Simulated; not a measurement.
Start of a relaxation of (Al,Ge)(As,Ge) alloy cell AlAsGe2 (zinc blende start), prepared with a machine-learned potential:

```
CELL_PARAMETERS angstrom
      0.00067     5.77827     5.77654
      5.77509     0.00313     5.77408
      5.77732     5.77804     0.00090
ATOMIC_POSITIONS crystal
  Ge 0.99300 0.00205 0.00244
  Ge 0.00087 0.99440 0.50168
  Al 0.99670 0.50160 0.00056
  Ge 0.99461 0.50578 0.50280
  Al 0.50250 0.99776 0.00121
  Al 0.50414 0.99705 0.49816
  Al 0.50345 0.49990 0.99847
  Ge 0.49935 0.50684 0.49701
  As 0.12740 0.12634 0.12231
  As 0.12623 0.12462 0.62572
  As 0.12767 0.62313 0.12341
  Ge 0.12848 0.62317 0.62300
  Ge 0.62535 0.12585 0.12425
  As 0.62079 0.12667 0.62637
  Ge 0.62333 0.62291 0.12899
  Ge 0.62614 0.62193 0.62361
```

Computed with PBE (plane waves to 420 eV, PAW). No spin–orbit coupling. Its k-point mesh 4×4×4, Fermi–Dirac width 0.01 eV.

Held fixed: nothing of the cell; free forces relaxed under 0.03 eV/Å.

What does it relax into, and how much energy is released?

The energy falls by 0.219 eV, and the end has space group P1.

```
CELL_PARAMETERS angstrom
      0.01276     5.79666     5.76151
      5.77903     0.00891     5.76537
      5.80994     5.83144    -0.02203
ATOMIC_POSITIONS crystal
  Ge 0.98145 0.00354 0.00862
  Ge 0.00286 0.99018 0.50006
  Al 0.98966 0.50152 0.00939
  Ge 0.98838 0.51210 0.50170
  Al 0.50983 0.99126 0.00023
  Al 0.51357 0.99734 0.48970
  Al 0.50676 0.49914 0.00027
  Ge 0.50818 0.51172 0.48446
  As 0.13055 0.12447 0.12061
  As 0.13016 0.12683 0.62241
  As 0.13107 0.62126 0.12400
  Ge 0.13415 0.60878 0.63502
  Ge 0.61034 0.13158 0.12641
  As 0.62185 0.13038 0.62394
  Ge 0.62595 0.62386 0.12070
  Ge 0.61522 0.62603 0.63249
```
